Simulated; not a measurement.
# MgSe: x(Mo) = 0.5, 8 atoms, Pmmn

Consider MgSe in the rock salt structure (space group Fm-3m, No. 225; a = 5.508 Å).

The other end (x = 1) is MgMo in the rock salt structure (space group Fm-3m, No. 225; a hypothetical phase, not in the database extracts checked): 18.62 Å³/atom, gap zero; this end may not be an ambient phase.

It is then changed as follows: a fraction x = 0.5 of the Se sites is given to Mo, ordered in a cell of 8 atoms (starting symmetry Pmmn) and fully relaxed.

Method: PBE, PAW, cutoff 420 eV, without spin-orbit coupling. Settings: 12×12×4 k-points, 0.05 eV Fermi–Dirac smearing, for the changed cell.

The volume per atom rises by 2.064 Å³, from 20.89 Å³ to 22.96 Å³ and the density shrinks by 0.06 g/cm³ to 4.04 g/cm³. The space group goes from Fm-3m (No. 225) to P4/nmm (No. 129) and the shortest interatomic distance falls by 0.169 Å (2.754 Å → 2.585 Å). The band gap becomes zero (base: 1.77 eV) and the mixing energy comes out as -0.27 eV/atom (to 0.01 eV only: unlike meshes or grids) (against an end that may be hypothetical). The deviation of the volume from the linear (Vegard-type) interpolation is +16.2 %.

Final structure:

```yaml
crystal:
  lattice:
    - [4.01327, 0.00000, 0.00000]
    - [0.00000, 4.01327, 0.00000]
    - [0.00000, 0.00000, 11.40241]
  atoms:
    - { symbol: Se, position: [0.50000, 0.00000, 0.84122] }
    - { symbol: Se, position: [0.00000, 0.50000, 0.15878] }
    - { symbol: Mo, position: [0.50000, 0.00000, 0.49722] }
    - { symbol: Mo, position: [0.00000, 0.50000, 0.50278] }
    - { symbol: Mg, position: [0.00000, 0.00000, 0.69831] }
    - { symbol: Mg, position: [0.50000, 0.50000, 0.30169] }
    - { symbol: Mg, position: [0.00000, 0.00000, 0.30169] }
    - { symbol: Mg, position: [0.50000, 0.50000, 0.69831] }
```

Each cell is one ordered arrangement of few atoms, which overstates ordering effects compared with a random alloy. Stability against distortions was not tested. All final runs are without spin polarisation. Mg2MoSe and MgMo have a high density of states at the Fermi level and may be magnetic at this level. Under x(Mo) = 0.5, 8 atoms, Pmmn the cell changed shape so far that it is another structure.
